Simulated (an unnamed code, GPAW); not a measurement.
An unnamed-code input for a self-consistent single point of LiAsF₆ (R-3, 8 atoms in the cell) (DFT, PBEsol, plane waves, PAW files made with PBE):

Unnamed-code input:
```yaml
# LiAsF6
crystal:
  lattice:
    - [2.42492900, 1.40003300, 4.29179000]
    - [-2.42492900, 1.40003300, 4.29179000]
    - [0.00000000, -2.80006700, 4.29179000]
  atoms:
    - { symbol: Li, position_ang: [0.00000000, -0.00000050, 6.43768500] }
    - { symbol: As, position_ang: [0.00000000, 0.00000000, 0.00000000] }
    - { symbol: F, position_ang: [0.57743137, 1.51149920, 7.58491051] }
    - { symbol: F, position_ang: [-0.57743137, -1.51150020, 5.29045949] }
    - { symbol: F, position_ang: [-1.59771297, -0.25568028, 7.58491051] }
    - { symbol: F, position_ang: [1.59771297, 0.25567928, 5.29045949] }
    - { symbol: F, position_ang: [1.02028160, -1.25582069, 7.58491051] }
    - { symbol: F, position_ang: [-1.02028160, 1.25581969, 5.29045949] }
kpoints:
  mp_grid: { grid: [4, 4, 4] }
hamiltonian:
  xc: pbesol
  pseudopotentials: { paw: { folder: ./paw }, kind: paw }
scf:
  occupations: { method: fixed }
output:
  forces: true
  eigenvalues: true
  stress: true
```

Q: Write the same calculation as an input for GPAW.

A: This is the input that was run; spellings and numerical settings could be chosen otherwise.

```python
from ase import Atoms
from ase.units import GPa
from gpaw import GPAW

atoms = Atoms(['Li', 'As', 'F', 'F', 'F', 'F', 'F', 'F'],
              cell=[[2.424929, 1.400033, 4.291790],
                    [-2.424929, 1.400033, 4.291790],
                    [0.000000, -2.800067, 4.291790]],
              scaled_positions=[[0.500000, 0.500000, 0.500000],
                                [0.000000, 0.000000, 0.000000],
                                [0.888100, 0.649977, 0.229230],
                                [0.111900, 0.350023, 0.770770],
                                [0.229230, 0.888100, 0.649977],
                                [0.770770, 0.111900, 0.350023],
                                [0.649977, 0.229230, 0.888100],
                                [0.350023, 0.770770, 0.111900]],
              pbc=True)

calc = GPAW(mode={'name': 'pw', 'ecut': 950},
            xc='PBEsol',
            kpts={'size': (4, 4, 4), 'gamma': True},
            occupations={'name': 'fermi-dirac', 'width': 0.0},
            nbands=-6,
            convergence={'density': 1e-05, 'bands': -4},
            symmetry={'symmorphic': False, 'tolerance': 0.0005},
            maxiter=120,
            txt='-')

atoms.calc = calc

energy = atoms.get_potential_energy()
print('Energy (eV):', round(energy, 6))
forces = atoms.get_forces()
print('Forces (eV/Ang):')
print(forces.round(5))
stress = atoms.get_stress()
print('Stress (GPa, Voigt):', (stress / GPa).round(4))
```

Basis settings and potentials, where a program has them, do not carry over. This input uses DFT PBEsol, plane waves, GPAW PAW datasets PBEsol (made by gpaw-setup).

The starting cell comes from a database of computed structures (which also holds hypothetical and non-ambient phases and stackings), without a prior relaxation at this level. Its lattice was rescaled by a random factor within 2.5 % of one. For this run, on top of that: lattice scaled by 0.98.
